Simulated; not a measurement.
The starting structures come from a database of crystals and need not be the phases stable at ambient conditions.

By PBEsol, the system below comes out a metal.

The ballistic (Sharvin) conductance counts the channels at the Fermi level: G/A = (e²/h) × channels of both spins per area.

Data:

```xyz
12
Lattice="6.0988 0.0000 0.0000 -3.0494 5.2817 0.0000 3.0494 1.7606 4.9796" Properties=species:S:1:pos:R:3 pbc="T T T"
Ti     4.6480     4.3588     3.0821
Ti     1.5986     0.9230     0.6526
Ti     6.0988     1.8459     3.0821
Ti     3.0494     1.7606     3.0217
Ti     0.0000     3.5211     0.7130
Ti     3.0494     3.4358     0.6526
Ti     1.4508     4.3588     3.0821
Ti     4.5002     0.9230     0.6526
C      6.0988     3.5211     4.3572
C      1.5247     2.6409     1.8674
C      4.5741     2.6409     1.8674
C      0.0000     5.2817     1.8674
```

The cell is taken as given; by PBEsol it stands under a pressure of -4.7 GPa.

The current flows along the normal of the first two printed cell vectors, the (111) plane of the conventional cell. No spin-orbit coupling; the value is a mean over 0.1 eV about the Fermi level.

State the ballistic conductance per area according to PBEsol.

0.34 × 10¹⁵ S/m² for both spins.
